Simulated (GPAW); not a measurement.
Input and output of a self-consistent single point for a (110) slab of Sr (cut from a parent of space group no. 225; 8 atoms in the cell) (GPAW).

Method: PBE, GPAW PAW datasets PBE (gpaw-data 1.0.1) (plane waves; GPAW).

```yaml
crystal:
  lattice:
    - [6.18309, 0.00000, 0.00000]
    - [0.00000, 8.74422, 0.00000]
    - [0.00000, 0.00000, 16.43520]
  atoms:
    - { symbol: Sr, position: [0.00000, 0.62500, 0.43474] }
    - { symbol: Sr, position: [0.50000, 0.37500, 0.30423] }
    - { symbol: Sr, position: [0.50000, 0.87500, 0.30423] }
    - { symbol: Sr, position: [0.00000, 0.12500, 0.43474] }
    - { symbol: Sr, position: [0.00000, 0.12500, 0.69578] }
    - { symbol: Sr, position: [0.50000, 0.87500, 0.56526] }
    - { symbol: Sr, position: [0.50000, 0.37500, 0.56526] }
    - { symbol: Sr, position: [0.00000, 0.62500, 0.69578] }
```

Reference input (self-consistent single point, DFT PBE, plane waves, GPAW PAW datasets PBE (gpaw-data 1.0.1)): mode = pw; ecut = 550 eV; xc = PBE; kpts = 4 3 1; mesh shift (steps) = 0 0 0; occupations.name = fermi-dirac; occupations.width = 0.1 eV; nbands = -12; symmetry.symmorphic = false; symmetry.tolerance = 0.0005; maxiter = 120. This run's input differs from it in these lines:

```diff
@@ -22,3 +22,3 @@
             occupations=FermiDirac(0.1),
-            nbands=-12,
+            nbands=40,
             symmetry={'symmorphic': False, 'tolerance': 0.0005},
```

Output, abridged:

```
     iter     time        total  log10-change:
                         energy   eigst   dens
iter:   1 --:--:--    -9.203585
iter:   2 --:--:--   -10.573614   -0.81  -1.50
iter:   3 --:--:--   -11.093279   -1.28  -1.45
iter:   4 --:--:--   -10.511726   -1.36  -1.41
iter:   5 --:--:--   -10.581343   -2.07  -1.74
iter:   6 --:--:--   -10.620739   -2.21  -1.79
iter:   7 --:--:--   -10.695088   -2.53  -1.80
iter:   8 --:--:--   -10.716922   -2.77  -2.04
iter:   9 --:--:--   -10.681867c  -2.24  -2.00
iter:  10 --:--:--   -10.693797c  -3.04  -2.31
iter:  11 --:--:--   -10.687324c  -3.34  -2.24
iter:  12 --:--:--   -10.686379c  -3.59  -2.32
iter:  13 --:--:--   -10.687450c  -4.03  -2.36
   [... 18 lines left out ...]
iter:  32 --:--:--   -10.691856c  -5.64  -3.32
iter:  33 --:--:--   -10.691842c  -5.50  -3.57
iter:  34 --:--:--   -10.691853c  -6.24  -3.88
iter:  35 --:--:--   -10.691854c  -6.69  -3.94
iter:  36 --:--:--   -10.691853c  -6.08  -4.01c
iter:  37 --:--:--   -10.691852c  -6.71  -4.30c
iter:  38 --:--:--   -10.691853c  -6.97  -4.47c
iter:  39 --:--:--   -10.691853c  -7.23  -4.56c
iter:  40 --:--:--   -10.691854c  -7.21  -4.58c
iter:  41 --:--:--   -10.691855c  -6.98  -4.60c
iter:  42 --:--:--   -10.691854c  -7.20  -4.42c
iter:  43 --:--:--   -10.691855c  -7.73c -4.62c
Converged after 43 iterations.

Dipole moment: (-0.000000, 0.000003, 0.000015) |e|*Ang

Energy contributions relative to reference atoms: (reference = -691974.160063)

Kinetic:        -22.137872
Potential:      +30.176987
External:        +0.000000
XC:             -18.089406
Entropy (-ST):   +0.000000
Local:           -0.641565
SIC:             +0.000000
--------------------------
Free energy:    -10.691855
Extrapolated:   -10.691855

Showing only first 2 kpts
 Kpt  Band  Eigenvalues  Occupancy
  0    38      0.14747    2.00000
  0    39      0.36024    2.00000

  1    38      0.55551    2.00000
  1    39      0.56908    2.00000

Fermi level: inf

Could not find a gap
Energy (eV): -10.691855

Forces in eV/Ang:
  0 Sr    0.00000   -0.00000    0.04395
  1 Sr    0.00000   -0.00000    0.11613
  2 Sr    0.00000   -0.00000    0.11613
  3 Sr    0.00000    0.00000    0.04395
  4 Sr    0.00000    0.00000   -0.11619
  5 Sr    0.00000    0.00000   -0.04412
  6 Sr    0.00000   -0.00000   -0.04412
  7 Sr    0.00000    0.00000   -0.11619

Stress tensor:
     0.004827     0.000000     0.000000
     0.000000     0.001958     0.000000
     0.000000     0.000000     0.002255
Stress (GPa, Voigt): [0.7734 0.3137 0.3612 0.     0.     0.    ]
```

The run converged in 43 iterations, but not to the metal's proper ground state: 40 bands just hold the 80 valence electrons, so every band is forced full at every k-point, the smearing does nothing and the Fermi level is printed as infinite. The reference run has empty bands and partial occupations, so the changes below are artefacts of too few bands. GPAW prints stress with tension positive. Against the reference run the free energy goes up by 34.7 meV/atom and the largest force goes from 0.104 to 0.116 eV/Å.

The starting cell comes from a database of computed structures (which also holds hypothetical and non-ambient phases and stackings), without a prior relaxation at this level. The slab is cut from that crystal, and its faces are unrelaxed. Its lattice was rescaled in the plane by a random factor within 2.5 % of one.

Cost on one core of a shared machine: roughly 5 min.
